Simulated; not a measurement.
One structure in several materials: (100) film, 6 layers, bare, biaxial strain +3.0 %. Model cells with vacuum, each cut from its own PBE crystal and relaxed in the symmetry of the start; in-plane lattice held, smallest surface cell. Spin was allowed only where a name says so.

Candidates: KCl (rock salt); SrO (rock salt); PbS (rock salt); LiH (rock salt). Scalar-relativistic, no spin-orbit coupling.

Rank these by gap (lowest first), as PBE gives it.

PbS (rock salt) (1.3 eV), SrO (rock salt) (2.5 eV), LiH (rock salt) (2.7 eV), KCl (rock salt) (4.8 eV)
